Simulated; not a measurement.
## Step by step: formation energy of ZrO2 (P4₂/nmc) from the elements

Consider the formation energy of ZrO2 (P4₂/nmc) from the elements. Reaction: Zr (hcp) + O2 (gas) → ZrO2 (P4₂/nmc). The sign is products less reactants. The value is per atom of the solid.

ZrO2 (P4₂/nmc), 6 atoms in the cell. Conventional cell: a = b = 3.6208 Å, c = 5.2842 Å, α = β = γ = 90.00°.

The program with PAW potentials; structures come from PBE relaxations, nuclei static, no net charge. The program runs with its PAW set soft_1. Other levels take these structures. The lattices are those relaxed with PBE, so at other levels the solids can be strained. A dispersion term (D3(BJ), or D4 for r2SCAN) was computed beside these levels and is taken off wherever the name lacks it. Space groups of crystals are read within 0.01 Å.

Total energies of the cells in eV, at zero smearing width. They compare only within one column; the weights balance every element.

```csv
cell,atoms,weight,r2SCAN
ZrO2 (P4₂/nmc),6,+1,-10676.34082
Zr (hcp),2,−1,-8390.10041
O2 (gas),2,−2,-1131.97288
```

r2SCAN: (-10676.34082) − (-8390.10041) − 2 × (-1131.97288) = -22.295 eV; dividing by 6 atoms gives -3.72 eV/atom.

What follows from the r2SCAN value: A formula unit of ZrO2 has 3 atoms, so it forms with -3.7158 × 3 = -11.147 eV, or -1075.5 kJ/mol at 96.485 kJ/mol per eV.
